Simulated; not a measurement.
MgTe, response to strain

The reference is MgTe in the zinc blende structure (space group F-43m, No. 216).

```xyz
2
Lattice="0.0000 3.2196 3.2196 3.2196 0.0000 3.2196 3.2196 3.2196 0.0000" Properties=species:S:1:pos:R:3 pbc="T T T"
Mg     0.0000     0.0000     0.0000
Te     1.6098     1.6098     1.6098
```

Cartesian axes are those of the cell as printed.

Strains are applied to the cell and any free atomic positions relax; under biaxial strain the out-of-plane vector relaxes too.

Computed with PBEsol/PAW, no SOC.

Candidates:
(a) biaxial strain +2.50 %, plane normal [001], relaxed out of plane
(b) biaxial strain +2.00 %, plane normal [001], relaxed out of plane
(c) biaxial strain +1.00 %, plane normal [001], relaxed out of plane
(d) biaxial strain −1.50 %, plane normal [001], relaxed out of plane

Task: Order them by out-of-plane strain, lowest first.

Result: (a) biaxial strain +2.50 %, plane normal [001], relaxed out of plane (-3.67 %), (b) biaxial strain +2.00 %, plane normal [001], relaxed out of plane (-2.91 %), (c) biaxial strain +1.00 %, plane normal [001], relaxed out of plane (-1.44 %), (d) biaxial strain −1.50 %, plane normal [001], relaxed out of plane (+2.01 %)

No phonon test of stability was made.
